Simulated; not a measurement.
## Mo on the W site (Mo_W) (monolayer 1H WSe2 host)

Computed with PBE, PAW (plane waves to 420 eV). Set-up: 48-site cell; 3×3×1 Γ-centred k-points; start: the W site; no spin–orbit coupling.

Neighbours after relaxation, in Å: of the Mo atom: Se 2.55, Se 2.55, Se 2.55, Se 2.55, Se 2.55, Se 2.55.

Formation energies E_f are those of the neutral cell. Chemical conditions: Se-rich (Δμ(W) = -1.68 eV, Δμ(Mo) = -2.05 eV, bounded by bulk 2H MoSe2; only phases computed here count, gases as isolated molecules at 0 K); W-rich (Δμ(W) = 0.00 eV, Δμ(Mo) = -0.37 eV, bounded by bulk 2H MoSe2; only phases computed here count, gases as isolated molecules at 0 K). Reference phases: Mo: bcc Mo, W: bcc W.

```csv
charge,moment (μB),point group,largest move off a lattice site (Å),"E_f, Se-rich (eV)","E_f, W-rich (eV)"
0,not spin-polarised,D3h,0.00,-0.01,-0.01
```

Point groups are those of the whole cell at tolerances of 0.03 and 0.1 Å ("near" where only the looser one holds); none is given for unsettled states.

All states together cost roughly 40 core-minutes.
